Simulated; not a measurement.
RuSi, response to strain

Start from RuSi (space group P2_13, No. 198; a = 4.736 Å). Axes: x, y, z lie along the cube axes.

Strains are applied to the cell and any free atomic positions relax; under biaxial strain the out-of-plane vector relaxes too; under stress the whole cell relaxes.

All numbers come from Kohn–Sham DFT with the PBE functional, run with PAW and 420 eV plane waves, scalar-relativistic without spin-orbit coupling.

**Question.** Only one of these has no band gap. Which?
A. biaxial strain −4.80 %, plane normal [111], relaxed out of plane
B. biaxial strain −0.33 %, plane normal [001], relaxed out of plane
C. uniaxial stress, 1 GPa compression along x
D. uniaxial stress, 8 GPa compression along x

**Answer.** D, uniaxial stress, 8 GPa compression along x. Computed: biaxial strain −4.80 %, plane normal [111], relaxed out of plane: 0.06 eV; uniaxial stress, 8 GPa compression along x: zero; uniaxial stress, 1 GPa compression along x: 0.21 eV; biaxial strain −0.33 %, plane normal [001], relaxed out of plane: 0.21 eV

Beyond what the load breaks, stability against distortions was not tested. The final runs are not spin-polarised. A zero or small gap of RuSi can be the functional's error rather than a property of the material.
